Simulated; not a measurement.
AlP under load (space group Imm2), r2SCAN with spin-orbit coupling, rigid bands. Condition of this run: uniaxial stress along [110] of 2 GPa (compression positive) (the target of the relaxation). Band gap 1.79 eV, N_c = 1.18e19 cm⁻³ and N_v = 2.13e19 cm⁻³ at 300 K, conductivity masses along x (a = (-0.02, 2.72, 2.76) Å; b = (2.72, -0.02, 2.76) Å; c = (2.70, 2.70, 0.00) Å) of 0.384 mₑ (electrons) and 0.448 mₑ (holes). Take k_BT = 0.02585 eV.

Q: A film of it is 2 nm thick, with its normal along the direction named. Estimate the confinement energies in an infinite well.

A: ħ²π²/(2m t²) = 0.376 eV·nm²/(m/mₑ × t²) gives 245 meV for electrons and 210 meV for holes, so the gap would widen to about 2.24 eV. Finite barriers and nonparabolic bands lower this, and with several valleys or bands the heaviest mass along the normal sets the lowest level, not this average.

Q: Find the intrinsic carrier density and the intrinsic Fermi level.

A: n_i = √(N_c N_v) exp(−E_g/2k_BT) = 1.59e19 × exp(−34.62) = 1.5e4 cm⁻³. The level lies (k_BT/2) ln(N_v/N_c) = 8 meV from mid-gap (positive towards the conduction band). Each 0.1 eV added to the gap lowers n_i by a factor of 6.9.

Q: What thermal injection velocity √(2k_BT/πm) limits a ballistic channel along the direction named?

A: 8.68e6 cm/s for electrons and 8.04e6 cm/s for holes, a ratio of √(m_h/m_e) = 1.08, for dilute carriers.

Rigid bands with the computed gap; masses take one relaxation time for all states.
